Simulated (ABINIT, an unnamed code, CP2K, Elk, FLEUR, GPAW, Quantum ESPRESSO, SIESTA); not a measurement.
## CaI2 (P-3m1, 3 atoms in the cell) computed with different codes at matched settings

Self-consistent single point.

```
CELL_PARAMETERS angstrom
      4.52897     0.00000     0.00000
     -2.26449     3.92220     0.00000
      0.00000     0.00000     7.20983
ATOMIC_POSITIONS crystal
  Ca 0.00000 0.00000 0.00000
  I  0.33333 0.66667 0.24430
  I  0.66667 0.33333 0.75570
```

Shared settings, as the unnamed code writes them: kpoints.mp_grid.grid = 5 5 3; scf.occupations.method = fixed. Potentials and cutoffs stand in the table.

```csv
code,model,pressure (GPa),largest force (eV/Å),gap on the mesh (eV),cutoff
unnamed code,"LDA (PW92), PAW files made with PBE",-2.09,0.255,3.539,420 eV
SIESTA,"LDA PW92, numerical atomic orbitals DZP, PseudoDojo LDA standard norm-conserving potentials (rewritten from UPF to PSML)",-1.50,0.234,4.164,grid 400 Ry
GPAW,"LDA (Perdew-Wang 92), GPAW PAW datasets LDA (gpaw-data 1.0.1)",-1.97,0.235,3.546,600 eV
CP2K,"LDA (Pade form), GPW, DZVP-MOLOPT-SR-GTH basis, GTH-PADE potentials (GTH_POTENTIALS)",-1.85,0.191,3.594,grid 500 Ry
ABINIT,"LDA (PW92), norm-conserving pseudopotentials (PseudoDojo nc-sr-04 LDA standard)",-2.09,0.258,3.537,36 Ha
Quantum ESPRESSO,"LDA (PZ), GBRV 1.5 ultrasoft (LDA) pseudopotentials",-2.08,0.252,3.534,40 Ry
Elk,"LDA (PW92), all-electron FP-LAPW, Elk's shipped species files, APW+lo basis with extra local orbitals",–,–,3.560,rgkmax 7.5
FLEUR,"LDA (Perdew-Zunger), all-electron FLAPW (FLEUR), scalar-relativistic valence",–,–,3.536,Kmax 3.8 1/bohr
```

A dash marks a value that a program does not give, or that is left out as unsure.

Gaps are read on the mesh.

On the unnamed code's run: spin-orbit coupling is off.

The spread over the programs that give each value: pressure within 0.59 GPa; size of the largest force, whatever its direction, within 0.067 eV/Å; gap on the mesh within 0.630 eV.

SIESTA and CP2K use small atom-centred bases, whose incompleteness enters pressures, forces and empty levels differently from a plane-wave cutoff. Elk and FLEUR treat all electrons, but the usual bases taken here (sphere radii, linearisation, local orbitals, empty states) were not tested for convergence, so the values are no reference for the others. The unnamed code's pressure is given at a fixed set of plane waves, as the other plane-wave codes print theirs. The same LDA comes in different parametrisations, which differ slightly. In the gap, SIESTA (by 0.626) lies more than 0.12 eV from the median of the plane-wave programs. In the force vectors, SIESTA (by 0.487) lies more than 0.08 eV/Å from the median of the plane-wave programs: its forces on the iodine atoms are of similar size but point the opposite way along c.

The starting cell comes from a database of computed structures (which also holds hypothetical and non-ambient phases and stackings), without a prior relaxation at this level.

Keys are those of the unnamed code.
